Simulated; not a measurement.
Starting geometry of a relaxation of a model of amorphous In28O42, as a machine-learned potential (CHGNet) left it. It is a model cell: composition and starting density were chosen by hand, and all elements were melted together.

```yaml
crystal:
  lattice:
    - [10.13652, 0.00000, 0.00000]
    - [0.00000, 10.13652, 0.00000]
    - [0.00000, 0.00000, 10.13652]
  atoms:
    - { symbol: In, position: [0.96940, 0.26551, 0.08468] }
    - { symbol: In, position: [0.57082, 0.28856, 0.09650] }
    - { symbol: In, position: [0.09531, 0.45583, 0.38342] }
    - { symbol: In, position: [0.80349, 0.53144, 0.18094] }
    - { symbol: In, position: [0.64685, 0.61435, 0.68292] }
    - { symbol: In, position: [0.33399, 0.23967, 0.39791] }
    - { symbol: In, position: [0.90982, 0.57357, 0.86460] }
    - { symbol: In, position: [0.34384, 0.55308, 0.61337] }
    - { symbol: In, position: [0.27177, 0.08714, 0.03907] }
    - { symbol: In, position: [0.81084, 0.26598, 0.78000] }
    - { symbol: In, position: [0.50217, 0.59205, 0.31922] }
    - { symbol: In, position: [0.36764, 0.97033, 0.66855] }
    - { symbol: In, position: [0.11362, 0.78754, 0.55435] }
    - { symbol: In, position: [0.19290, 0.71205, 0.87874] }
    - { symbol: In, position: [0.52585, 0.65364, 0.97927] }
    - { symbol: In, position: [0.93216, 0.87381, 0.05371] }
    - { symbol: In, position: [0.28057, 0.43314, 0.11188] }
    - { symbol: In, position: [0.84351, 0.87865, 0.72555] }
    - { symbol: In, position: [0.76628, 0.38861, 0.49956] }
    - { symbol: In, position: [0.48241, 0.31898, 0.77546] }
    - { symbol: In, position: [0.65303, 0.07467, 0.55255] }
    - { symbol: In, position: [0.58775, 0.99699, 0.92508] }
    - { symbol: In, position: [0.83364, 0.78411, 0.39601] }
    - { symbol: In, position: [0.01233, 0.11879, 0.54613] }
    - { symbol: In, position: [0.16705, 0.32497, 0.80378] }
    - { symbol: In, position: [0.49689, 0.93661, 0.26078] }
    - { symbol: In, position: [0.21931, 0.78855, 0.20841] }
    - { symbol: In, position: [0.77341, 0.10928, 0.26174] }
    - { symbol: O, position: [0.77007, 0.31620, 0.18466] }
    - { symbol: O, position: [0.32645, 0.45685, 0.33358] }
    - { symbol: O, position: [0.82127, 0.19468, 0.44322] }
    - { symbol: O, position: [0.34081, 0.33997, 0.93122] }
    - { symbol: O, position: [0.82445, 0.08113, 0.68364] }
    - { symbol: O, position: [0.47681, 0.54245, 0.78877] }
    - { symbol: O, position: [0.80873, 0.47419, 0.68468] }
    - { symbol: O, position: [0.11658, 0.52079, 0.86179] }
    - { symbol: O, position: [0.53676, 0.53593, 0.51689] }
    - { symbol: O, position: [0.51945, 0.84425, 0.05522] }
    - { symbol: O, position: [0.39340, 0.76475, 0.33072] }
    - { symbol: O, position: [0.91645, 0.66416, 0.06465] }
    - { symbol: O, position: [0.94170, 0.06132, 0.15793] }
    - { symbol: O, position: [0.68386, 0.95300, 0.37331] }
    - { symbol: O, position: [0.60439, 0.08347, 0.13965] }
    - { symbol: O, position: [0.69486, 0.68010, 0.27971] }
    - { symbol: O, position: [0.29709, 0.75637, 0.69742] }
    - { symbol: O, position: [0.56808, 0.95427, 0.70550] }
    - { symbol: O, position: [0.32110, 0.33934, 0.64046] }
    - { symbol: O, position: [0.70898, 0.66355, 0.87508] }
    - { symbol: O, position: [0.63317, 0.27664, 0.62944] }
    - { symbol: O, position: [0.00724, 0.27124, 0.68753] }
    - { symbol: O, position: [0.79343, 0.94067, 0.92086] }
    - { symbol: O, position: [0.38425, 0.05002, 0.87119] }
    - { symbol: O, position: [0.31120, 0.63901, 0.05482] }
    - { symbol: O, position: [0.18476, 0.98784, 0.58546] }
    - { symbol: O, position: [0.05436, 0.75807, 0.33535] }
    - { symbol: O, position: [0.56708, 0.50061, 0.12536] }
    - { symbol: O, position: [0.00683, 0.75158, 0.76270] }
    - { symbol: O, position: [0.44889, 0.08178, 0.46648] }
    - { symbol: O, position: [0.74624, 0.75857, 0.58410] }
    - { symbol: O, position: [0.62249, 0.22345, 0.90089] }
    - { symbol: O, position: [0.08221, 0.41756, 0.17482] }
    - { symbol: O, position: [0.94424, 0.91454, 0.52417] }
    - { symbol: O, position: [0.29458, 0.98603, 0.21445] }
    - { symbol: O, position: [0.86744, 0.37956, 0.94285] }
    - { symbol: O, position: [0.88722, 0.50430, 0.37915] }
    - { symbol: O, position: [0.15451, 0.58013, 0.53808] }
    - { symbol: O, position: [0.11077, 0.18450, 0.95856] }
    - { symbol: O, position: [0.37514, 0.24545, 0.17626] }
    - { symbol: O, position: [0.12921, 0.24709, 0.41591] }
    - { symbol: O, position: [0.13909, 0.86148, 0.01884] }
```

These are PBE, scalar-relativistic without spin-orbit coupling (plane waves to 420 eV, PAW) values and carry that method's errors. Sampling: the zone centre alone; Fermi-Dirac width 0.02 eV; no spin polarisation. The cell is held.

Cut-offs for bonds: In-In 3.12 Å, In-O 2.72 Å, O-O 1.58 Å. Two cations that share two anions don't count as bonded, nor two that share one unless they lie closer than In-In 3.04 Å.

**Question.** What does the relaxation do?

**Answer.** The energy falls by 29 meV/atom in 25 steps, and the largest force component goes from 0.35 to 0.026 eV/Å. Self-consistency was reached. A later point on a denser mesh shows stress components of up to 2.4 GPa. Mean coordination at one set of cut-offs (metal atoms count anions alone where O, N, F or Cl are present): In 5.18 to 5.36, O 3.45 to 3.57.

**Question.** Which 12 atoms move most, and how (Å, apart from the cell's own change and a common shift)?

**Answer.** 
```csv
atom,dx,dy,dz
In19,1.73,-0.14,0.09
O30,-0.18,1.22,-0.83
In3,0.04,1.08,-0.82
In13,0.58,0.16,-0.76
O68,0.26,0.60,0.71
O57,-0.38,0.22,0.74
In6,-0.48,-0.66,-0.21
In27,0.67,0.03,-0.51
O55,0.55,0.12,-0.61
In18,-0.65,-0.26,0.37
In5,-0.03,-0.62,-0.18
O53,-0.01,-0.03,-0.60
```
